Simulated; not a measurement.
End structure of the (100) surface of rock-salt TiC, Mg on all Ti sites of the second plane (bottom of the slab: a bare face, its two planes held):

```yaml
crystal:
  lattice:
    - [3.06391, 0.00000, 0.00000]
    - [0.00000, 3.06391, 0.00000]
    - [0.00000, 0.00000, 27.00000]
  atoms:
    - { symbol: C, position: [0.00000, 0.00000, 0.30362] }
    - { symbol: Ti, position: [0.50000, 0.50000, 0.30362] }
    - { symbol: C, position: [0.50000, 0.50000, 0.38386] }
    - { symbol: Ti, position: [0.00000, 0.00000, 0.38386] }
    - { symbol: C, position: [0.00000, 0.00000, 0.46370] }
    - { symbol: Ti, position: [0.50000, 0.50000, 0.46404] }
    - { symbol: C, position: [0.50000, 0.50000, 0.54352] }
    - { symbol: Ti, position: [0.00000, 0.00000, 0.54581] }
    - { symbol: C, position: [0.00000, 0.00000, 0.62893] }
    - { symbol: Mg, position: [0.50000, 0.50000, 0.62650] }
    - { symbol: C, position: [0.50000, 0.50000, 0.71424] }
    - { symbol: Ti, position: [0.00000, 0.00000, 0.70488] }
```

Set-up: 12 atoms, 10.6 Å thick at the start with caps and adatoms (thin: gaps and levels are the slab's own); mesh 12x12x1; 0.1 eV smearing; dipole correction on; 4 atoms held, the rest relaxed; held to the start's symmetry, so lower structures may exist; no spin, no spin-orbit, no U. In PBE it lies 0.68 eV a 1x1 cell over the lowest computed structure of the same composition (Mg on all Ti sites of the top plane).

**Question.** Estimate the work function of the top face that PBE run with an electronic-structure code returns for this input.

**Answer.** 4.89 eV
